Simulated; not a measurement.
The reference is BeSe in the zinc blende structure (space group F-43m, No. 216; a = 5.178 Å).

(Cell as relaxed with PBE.)

Levels (PAW): PBE (420 eV, scalar-relativistic without spin-orbit coupling); r2SCAN (500 eV, no spin-orbit coupling).

Each level relaxes its own structure.

```tsv
quantity	PBE	r2SCAN
volume per atom	17.35 Å³	?
lattice parameter a	5.178 Å	?
band gap	2.67 eV	?
gap character	indirect, Γ → X	?
electron mass	0.90 mₑ along k, 0.27 mₑ across	?
hole mass (degenerate bands, along [100])	0.24, 0.48, 0.48 mₑ	?
```

**Question.** Given the PBE results, estimate those of r2SCAN.

**Answer.** 
- volume per atom, r2SCAN: 17.19 Å³
- lattice parameter a, r2SCAN: 5.162 Å
- band gap, r2SCAN: 3.12 eV
- gap character, r2SCAN: indirect, Γ → X
- electron mass, r2SCAN: 0.84 mₑ along k, 0.27 mₑ across
- hole mass (degenerate bands, along [100]), r2SCAN: 0.25, 0.48, 0.48 mₑ

PBE's volume per atom lies 0.16 Å³ above r2SCAN's (0.9 %); PBE's lattice parameter a lies 0.016 Å above r2SCAN's (0.3 %); PBE's band gap lies 0.45 eV below r2SCAN's; the two agree on the gap character. Neither level is exact; r2SCAN is the comparison here, not a measurement.

Effective masses come from finite differences of ±0.01 Å⁻¹. Along k means along the line from Γ to the band edge. No phonon test of stability was made.
